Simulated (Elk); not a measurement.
Input and output of a self-consistent single point for Mg2Cu (Ibam, 6 atoms in the cell) (Elk).

Method: PBEsol, all-electron FP-LAPW, Elk's shipped species files, default APW+lo basis in Elk.

The change in words: lattice scaled by 0.98. Reference geometry:
```
CELL_PARAMETERS angstrom
     -3.19527     3.20147     2.59491
      3.19527    -3.20147     2.59491
      3.19527     3.20147    -2.59491
ATOMIC_POSITIONS crystal
  Mg 0.66795 0.83211 0.50006
  Mg 0.33205 0.16789 0.49994
  Mg 0.83205 0.33211 0.16416
  Mg 0.16795 0.66789 0.83584
  Cu 0.75000 0.75000 0.00000
  Cu 0.25000 0.25000 0.00000
```

Reference input (self-consistent single point, DFT, PBEsol, all-electron FP-LAPW, Elk's shipped species files, default APW+lo basis): xctype = 22; swidth = 0.00367493 Ha; ngridk = 5 5 5; rmtscf = 0.96; maxscl = 100. This run's input differs from it in these lines:

```diff
@@ -16,8 +16,8 @@
 scale
-  9.854291097
+  9.657206484
 
 avec
-   -0.6127467856    0.6139357400    0.4976186129
-    0.6127467856   -0.6139357400    0.4976186129
-    0.6127467856    0.6139357400   -0.4976186129
+   -0.6127467872    0.6139357413    0.4976186093
+    0.6127467872   -0.6139357413    0.4976186093
+    0.6127467872    0.6139357413   -0.4976186093
```

The program printed (abridged):

```
│ Self-consistent loop started │
│ Loop number : 1 │
 total energy                :     -4061.76387513
│ Loop number : 2 │
 total energy                :     -4066.13428469
RMS change in Kohn-Sham potential (target) :   0.8974846873     (  0.1000000000E-05)
Absolute change in total energy (target)   :    4.370409556     (  0.1000000000E-03)
│ Loop number : 3 │
 total energy                :     -4063.02880074
RMS change in Kohn-Sham potential (target) :   0.9124082022     (  0.1000000000E-05)
Absolute change in total energy (target)   :    2.012881561     (  0.1000000000E-03)
│ Loop number : 4 │
   [... lines left out ...]
Absolute change in total energy (target)   :    9.946278776     (  0.1000000000E-03)
│ Loop number : 98 │
 total energy                :     -4119.71175749
RMS change in Kohn-Sham potential (target) :   0.1526663976     (  0.1000000000E-05)
Absolute change in total energy (target)   :    17.90047467     (  0.1000000000E-03)
│ Loop number : 99 │
 total energy                :     -4111.22155481
RMS change in Kohn-Sham potential (target) :   0.5483545587E-01 (  0.1000000000E-05)
Absolute change in total energy (target)   :    12.96532134     (  0.1000000000E-03)
│ Loop number : 100 │
Reached self-consistent loops maximum

Energies :
 Fermi                       :     0.183009945257
 total energy                :     -4110.67798682

Density of states at Fermi energy :    51.71941476
 (states/Hartree/unit cell)

Estimated indirect band gap :   0.1956681587E-03
 from k-point     22 to k-point      4
Estimated direct band gap   :   0.1294965972E-01
 at k-point      4

Charges :
 core                        :    32.00000000
 valence                     :    74.00000000
 interstitial                :    7.951710179
 muffin-tins (core leakage)
  species :    1 (Mg)
   atom    1                 :    10.45560090     (  0.6661338148E-15)
   atom    2                 :    10.45560090     (  0.6661338148E-15)
   atom    3                 :    10.45560090     (  0.6661338148E-15)
   atom    4                 :    10.45560090     (  0.6661338148E-15)
  species :    2 (Cu)
   atom    1                 :    28.11294310     (  0.2732630182E-03)
   atom    2                 :    28.11294310     (  0.2732630182E-03)
 total in muffin-tins        :    98.04828982
 total calculated charge     :    105.9718878
 total charge                :    106.0000000
 error                       :   0.2811219088E-01

│ Self-consistent loop stopped │
```

The run ended unconverged after 100 iterations. 

The starting cell comes from a database of computed structures (which also holds hypothetical and non-ambient phases and stackings), without a prior relaxation at this level. For this run, on top of that: lattice scaled by 0.98. Values depend on the basis (sphere radii, cutoffs, local orbitals), which need not be converged.

Cost on one core of a shared machine: roughly 5 min.
